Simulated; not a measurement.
```
CELL_PARAMETERS angstrom
     21.00000     0.00000     0.00000
      0.00000    20.50000     0.00000
      0.00000     0.00000     5.40038
ATOMIC_POSITIONS crystal
  Zn 0.27894 0.46444 0.02515
  O  0.26614 0.45433 0.36674
  Zn 0.27894 0.53556 0.52515
  O  0.26614 0.54567 0.86674
  Zn 0.35941 0.32167 0.02515
  O  0.34446 0.31537 0.36674
  Zn 0.33792 0.40414 0.49489
  O  0.34263 0.40693 0.86785
  Zn 0.33792 0.59586 0.99489
  O  0.34263 0.59307 0.36785
  Zn 0.35941 0.67833 0.52515
  O  0.34446 0.68463 0.86674
  Zn 0.41953 0.28611 0.52516
  O  0.42169 0.26969 0.86674
  Zn 0.42367 0.45486 0.99107
  O  0.42094 0.45324 0.36641
  Zn 0.42367 0.54514 0.49107
  O  0.42094 0.54676 0.86641
  Zn 0.41953 0.71389 0.02516
  O  0.42169 0.73031 0.36674
  Zn 0.50000 0.30829 0.99489
  O  0.50000 0.31385 0.36785
  Zn 0.50000 0.40971 0.49107
  O  0.50000 0.40648 0.86641
  Zn 0.50000 0.59029 0.99107
  O  0.50000 0.59352 0.36641
  Zn 0.50000 0.69171 0.49489
  O  0.50000 0.68615 0.86785
  Zn 0.58047 0.28611 0.52516
  O  0.57831 0.26969 0.86674
  Zn 0.57633 0.45486 0.99107
  O  0.57906 0.45324 0.36641
  Zn 0.57633 0.54514 0.49107
  O  0.57906 0.54676 0.86641
  Zn 0.58047 0.71389 0.02516
  O  0.57831 0.73031 0.36674
  Zn 0.64059 0.32167 0.02515
  O  0.65554 0.31537 0.36674
  Zn 0.66208 0.40414 0.49489
  O  0.65737 0.40693 0.86785
  Zn 0.66208 0.59586 0.99489
  O  0.65737 0.59307 0.36785
  Zn 0.64059 0.67833 0.52515
  O  0.65554 0.68463 0.86674
  Zn 0.72106 0.46444 0.02515
  O  0.73386 0.45433 0.36674
  Zn 0.72106 0.53556 0.52515
  O  0.73386 0.54567 0.86674
```

These are PBE (plane waves to 420 eV, PAW) values and carry that method's errors. Mesh 1×1×6. No spin polarisation, so a magnetic state wasn't tested. It repeats along c; a and b span vacuum. An idealised model, cut from the bulk lattice. Symmetry and one short period hold its shape; lower forms weren't sought.

### Question
Tabulate the two highest filled and two lowest empty levels along the axis, from the valence top.

### Answer
```csv
k (2π/c),v2 (eV),v1 (eV),c1 (eV),c2 (eV)
0.000,-0.03,0.00,1.48,2.42
0.042,-0.04,-0.01,1.51,2.44
0.083,-0.06,-0.02,1.60,2.49
0.125,-0.08,-0.04,1.73,2.57
0.167,-0.11,-0.08,1.89,2.68
0.208,-0.15,-0.12,2.08,2.81
0.250,-0.20,-0.16,2.28,2.97
0.292,-0.24,-0.22,2.49,3.14
0.333,-0.28,-0.27,2.71,3.33
0.375,-0.30,-0.30,2.93,3.53
0.417,-0.32,-0.32,3.16,3.73
0.458,-0.33,-0.33,3.39,3.82
0.500,-0.34,-0.34,3.61,3.61
```
